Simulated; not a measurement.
Start of a relaxation of Al-slab on Al2O3(0001)-slab (a run towards one local minimum of the spacing) (layers strained to one cell):

```xyz
32
Lattice="4.8710 0.0000 0.0000 -2.4355 4.2184 0.0000 0.0000 0.0000 35.4190" Properties=species:S:1:pos:R:3 pbc="T T T"
Al     0.0000     0.0000    11.1875
Al     2.4355     1.4062     9.0000
Al     0.0000     2.8123    10.6940
Al     2.4355     1.4062    12.8815
O      3.3795     0.0000     9.8470
O      0.7457     1.2917     9.8470
O      1.4915     2.8123    12.0345
O     -0.7457     4.1040    12.0345
O     -0.7457     1.5206    12.0345
O     -1.6898     2.9268     9.8470
Al     2.4355     1.4062    15.5626
Al     0.0000     2.8123    13.3751
Al     0.0000     0.0000    15.0691
Al     0.0000     2.8123    17.2566
O      0.9440     1.4062    14.2221
O      3.1813     2.6978    14.2221
O      1.4915     0.0000    16.4096
O     -0.7457     1.2917    16.4096
O      1.6898     2.9268    16.4096
O      3.1813     0.1145    14.2221
Al    -0.8118     4.2184    19.4566
Al     1.6237     2.8123    19.4566
Al    -0.8118     1.4062    19.4566
Al     2.4355     1.4062    21.7776
Al     2.4355     4.2184    21.7776
Al     0.0000     2.8123    21.7776
Al     0.8118     4.2184    24.0985
Al    -1.6237     2.8123    24.0985
Al     0.8118     1.4062    24.0985
Al    -0.8118     4.2184    26.4194
Al     1.6237     2.8123    26.4194
Al    -0.8118     1.4062    26.4194
```

Level of theory: PBE+D3(BJ) (plane waves to 420 eV, PAW). No spin–orbit coupling. Its k-point mesh 8×8×1, Fermi–Dirac width 0.05 eV. A dipole correction is on.

Held fixed: the whole cell; x and y of atoms 27, 28, 29, 30, 31, 32 are held; free forces relaxed under 0.02 eV/Å.

**Question.** What does it relax into, and how much energy is released?

**Answer.** The energy falls by 4.476 eV, and the end has space group P3, which the start had and the run cannot lower; the largest move of an atom within the cell is 1.038 Å (Al2).

```xyz
32
Lattice="4.8710 0.0000 0.0000 -2.4355 4.2184 0.0000 0.0000 0.0000 35.4190" Properties=species:S:1:pos:R:3 pbc="T T T"
Al     0.0000     0.0000    11.2122
Al     2.4355     1.4061    10.0375
Al     0.0000     2.8123    10.9222
Al     2.4355     1.4061    13.0993
O      3.3294    -0.0546    10.0836
O      0.7235     1.3624    10.0836
O      1.5138     2.7979    12.2194
O     -0.7444     4.1305    12.2194
O     -0.7693     1.5085    12.2194
O     -1.6174     2.9107    10.0836
Al     2.4355     1.4061    15.6772
Al     0.0000     2.8123    13.5438
Al     0.0000     0.0000    15.3757
Al     0.0000     2.8123    16.9314
O      0.9278     1.4089    14.4095
O      3.1917     2.7106    14.4095
O      1.5433     0.0578    16.5496
O     -0.8217     1.3077    16.5496
O      1.7139     2.8530    16.5496
O      3.1870     0.0990    14.4095
Al    -0.8307     4.2438    19.1081
Al     1.6551     2.8160    19.1081
Al    -0.8243     1.3771    19.1081
Al     2.4355     1.4061    21.4637
Al     2.4355     4.2184    21.4639
Al     0.0000     2.8123    21.4302
Al     0.8118     4.2184    23.7596
Al    -1.6237     2.8123    23.7596
Al     0.8118     1.4061    23.7596
Al    -0.8118     4.2184    26.0919
Al     1.6237     2.8123    26.0919
Al    -0.8118     1.4061    26.0919
```
